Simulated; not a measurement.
A computed series for HgO: pressure series

The parent structure is HgO (space group P3_121, No. 152; a = 3.811 Å, c = 9.014 Å; a cell from a computed database, its experimental status unchecked; made of chains).

Cell and atoms are relaxed at each pressure.

Calculations: plane-wave PAW DFT at the PBE level (unnamed code 420 eV), spin-orbit coupling left out, earlier PAW set.

Candidates:
(a) pressure 5 GPa
(b) pressure −1 GPa
(c) pressure 0.3 GPa

For the base:

* **Smallest direct gap**: 1.72 eV

Order them by smallest direct gap, lowest first.

(a) pressure 5 GPa (1.36 eV), (c) pressure 0.3 GPa (1.69 eV), (b) pressure −1 GPa (1.83 eV)

Spin-orbit coupling, missing from the scalar runs, can matter with Hg. Load acts through the strain it causes; cell and atoms are relaxed under it. No phonon test of stability was made. Competing high-pressure phases were not computed. No dispersion term is included, though the crystal is made of layers, chains or molecules, so its spacings can come out too wide.
